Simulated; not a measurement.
Consider a (0001) superlattice of 6 layers of InP and 6 of AlAs (both in the wurtzite type), in-plane lattice that of InP; the cell holds In6P6Al6As6 (InP and AlAs held in this type, which need not be the stable form). Offsets are the edge of AlAs less that of InP. Slopes are taken along +c, which points from cation to anion in the bonds parallel to the axis.

Levels used, each named beside its values: PBE (plane waves to 420 eV, PAW); HSE06 (plane waves to 420 eV, PAW). Geometries and values that name no level are of the first. Scalar-relativistic, without spin–orbit coupling; PBE gaps are too small against experiment. Its k-point mesh 9×9×1, Fermi–Dirac width 0.01 eV. HSE06 ran on meshes of its own (6×6×3); its edges and gaps are taken over the mesh and over extra points off it, mostly where PBE has its edges.

Q: Predict its period, gap and band alignment.

A: period: 40.32 Å
in-plane lattice vector: 4.207 Å
strain of bulk AlAs held on this lattice, in plane and along the normal: +4.08 %, then -1.65 %
PBE gap of the superlattice over the mesh and listed points off it: 0.59 eV
slope of the mean potential energy in InP: +0.4 MV/cm × e
slope of the mean potential energy in AlAs: -0.3 MV/cm × e
valence offset, AlAs less InP (PBE): -0.02 eV
valence offset, AlAs less InP (HSE06 edges on the PBE line-up): -0.04 eV
conduction offset, AlAs less InP (HSE06 edges on the PBE line-up): +0.23 eV
